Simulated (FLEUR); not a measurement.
The end of a FLEUR log for Nb (Im-3m, 1 atom in the cell) (DFT, PBE, all-electron FLAPW (FLEUR), scalar-relativistic valence):

```
 Iteration:     1   Distance:      13.41806634 me/bohr^3
 Instability in determination of fermi-level,
 doubled temperature broading to continue
 Instability in determination of fermi-level,
 doubled temperature broading to continue
 Instability in determination of fermi-level,
 doubled temperature broading to continue
 Instability in determination of fermi-level,
 doubled temperature broading to continue
 Instability in determination of fermi-level,
 doubled temperature broading to continue
 Instability in determination of fermi-level,
 doubled temperature broading to continue
 Instability in determination of fermi-level,
   [... lines left out ...]
 Instability in determination of fermi-level,
 doubled temperature broading to continue
 Instability in determination of fermi-level,
 doubled temperature broading to continue
 Instability in determination of fermi-level,
 doubled temperature broading to continue
 Instability in determination of fermi-level,
 doubled temperature broading to continue
 Instability in determination of fermi-level,
 doubled temperature broading to continue
 Instability in determination of fermi-level,
 doubled temperature broading to continue
 Instability in determination of fermi-level,
 doubled temperature broading to continue
**************FLEUR-Error*****************
Error message: Determination of fermi-level did not converge
Error occurred in subroutine: ef_newton
Hint: change temp. broad., set gauss = T, or use finer k mesh
Error from PE:0/1
 Last known location:
```

Main settings of its input:

```
key                            value
--------------------  --------------
Kmax                        4 1/bohr
GmaxXC                     14 1/bohr
xcFunctional                     pbe
jspins                             1
l_soc                              F
mode                            hist
fermiSmearingEnergy   0.00367493 Htr
mesh (inpgen div1-3)           2 2 2
inpgen gamma flag               true
Gmax                       14 1/bohr
numbands                           0
maxIterBroyd                      15
```

**Question.** What can be behind this stop?

**Answer.** The search for the Fermi level failed, so the run didn't simply use up its iterations. A likely cause is the 2×2×2 k-mesh, which is very coarse for a metal. The code had already doubled the broadening many times without success, so a finer k-mesh is the first thing to try, as the log's hint also suggests.

The starting cell has typed, rounded lattice constants, without a prior relaxation at this level. Its lattice was rescaled by up to half a per cent. Values depend on the basis (sphere radii, cutoffs, local orbitals), which need not be converged.
